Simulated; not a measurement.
A computed series for MoP: response to strain

Take MoP (space group P-6m2, No. 187; a = 3.2408 Å, c = 3.1954 Å) as the base. Axes: x lies along a and z along c of the hexagonal cell.

Strains are applied to the cell and any free atomic positions relax; under biaxial strain the out-of-plane vector relaxes too; under stress the whole cell relaxes.

Method: plane-wave PAW DFT at the PBE level (unnamed code 420 eV), no spin-orbit coupling.

Notes on the quantities. energy relative to the base: free energy F; pressure: mean of the normal stresses, compression positive.

| case | energy relative to the base | volume per atom | pressure | space group |
|---|---|---|---|---|
| base | 0 meV/atom | 14.53 Å³ | 0.0 GPa | P-6m2 (No. 187) |
| biaxial strain −1.94 %, plane normal [001], relaxed out of plane | – | 14.15 Å³ | 5.1 GPa | P-6m2 (No. 187) |
| isotropic strain +5.35 % | +0.217 eV/atom | 16.99 Å³ | -24.5 GPa | P-6m2 (No. 187) |
| uniaxial strain ε_xx = −0.93 % | +1.4 meV/atom | 14.40 Å³ | 1.9 GPa | Amm2 (No. 38) |
| tensor shear ε_xz = −1.33 % | +5.4 meV/atom | 14.53 Å³ | 0.2 GPa | C2 (No. 5) |
| uniaxial stress, 1 GPa tension along z | +0.1 meV/atom | 14.55 Å³ | – | P-6m2 (No. 187) |

Without a gap, meshes like the base's 16×16×15 leave anisotropic stresses uncertain by several tenths of a GPa, and small strain energies with them. Beyond what the load breaks, stability against distortions was not tested. The final runs are not spin-polarised. An odd electron count without spin: MoP.
